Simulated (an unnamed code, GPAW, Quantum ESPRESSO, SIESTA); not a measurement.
# HgTe (Cmcm, 4 atoms in the cell) computed with different codes at matched settings

Self-consistent single point.

```yaml
crystal:
  lattice:
    - [3.05536, -3.53974, 0.00000]
    - [3.05536, 3.53974, 0.00000]
    - [0.00000, 0.00000, 5.91992]
  atoms:
    - { symbol: Hg, position: [0.34305, 0.65695, 0.75000] }
    - { symbol: Hg, position: [0.65695, 0.34305, 0.25000] }
    - { symbol: Te, position: [0.78481, 0.21519, 0.75000] }
    - { symbol: Te, position: [0.21519, 0.78481, 0.25000] }
```

Shared settings, as the unnamed code writes them: kpoints.mp_grid.grid = 6 6 5; scf.occupations.method = fermi_dirac; scf.occupations.width = 0.1 eV. Potentials and cutoffs stand in the table.

```tsv
code	model	pressure (GPa)	largest force (eV/Å)	cutoff
Quantum ESPRESSO	PBEsol, GBRV 1.5 ultrasoft (PBESOL) pseudopotentials	-5.15	0.306	40 Ry
unnamed code	PBEsol, PAW files made with PBE	-5.24	0.322	420 eV
SIESTA	GGA PBEsol, numerical atomic orbitals DZP, PseudoDojo PBEsol standard norm-conserving potentials (rewritten from UPF to PSML)	-6.67	0.325	grid 300 Ry
GPAW	PBEsol, GPAW PAW datasets PBEsol (made by gpaw-setup)	-5.24	0.330	550 eV
```

Size of the force on each atom (eV/Å): Sizes of forces hide their directions.

| code | Hg1 | Hg2 | Te3 | Te4 |
|---|---|---|---|---|
| Quantum ESPRESSO | 0.015 | 0.015 | 0.306 | 0.306 |
| unnamed code | 0.024 | 0.024 | 0.322 | 0.322 |
| SIESTA | 0.084 | 0.084 | 0.325 | 0.325 |
| GPAW | 0.036 | 0.036 | 0.330 | 0.330 |

No clean gap comes from Quantum ESPRESSO, the unnamed code, SIESTA and GPAW: levels at the Fermi energy touch, overlap or are partly filled at this smearing.

On the unnamed code's run: spin-orbit coupling is off.

The spread over the programs that give each value: pressure within 1.52 GPa; largest force within 0.024 eV/Å.

SIESTA uses small atom-centred bases, whose incompleteness enters pressures, forces and empty levels differently from a plane-wave cutoff. The unnamed code's pressure is given at a fixed set of plane waves, as the other plane-wave codes print theirs; with its correction for the finite basis it is -5.21 GPa. In the pressure, SIESTA (by 1.44) lies more than 1 GPa from the median of the plane-wave programs.

On the base mesh (5 5 4) the same programs gave: the unnamed code pressure -5.17 GPa; Quantum ESPRESSO pressure -5.07 GPa; GPAW pressure -5.17 GPa; SIESTA pressure -6.63 GPa.

The starting cell comes from a database of computed structures (which also holds hypothetical and non-ambient phases and stackings), without a prior relaxation at this level. Its lattice was rescaled by a random factor within 2.5 % of one.

Left out of this page: CP2K (on another mesh); Elk (not drawn, or without a comparable value).

Keys are those of the unnamed code.
